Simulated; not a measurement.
**Point defect F interstitial in fcc Pd**

Level of theory: PBE, PAW (plane waves to 420 eV). Cell and caveats: 32-site cell; 6×6×6 shifted k-points; start: void with 4Pd nearest; energies good to tenths of an eV; the relaxation kept the symmetry of the starting site.

Neighbours after relaxation, in Å: of the F atom: Pd 2.06, Pd 2.06, Pd 2.06, Pd 2.06.

Formation energies E_f are those of the neutral cell. Chemical conditions: host crystal and elements as references (Δμ(F) = 0.00 eV; F taken from its element, since no compound that bounds it was computed at this level; only phases computed here count, gases as isolated molecules at 0 K). Reference phases: F: F2 molecule in a box.

The name describes the start; the neighbours show where the atoms ended.

| charge | moment (μB) | point group | largest move off a lattice site (Å) | E_f, host crystal and elements as references (eV) |
|---|---|---|---|---|
| 0 | not spin-polarised | Td | 0.35 | 1.54 |

Point groups are those of the whole cell at tolerances of 0.03 and 0.1 Å ("near" where only the looser one holds); none is given for unsettled states.

No other site or start that was run ended lower by more than 0.1 eV.
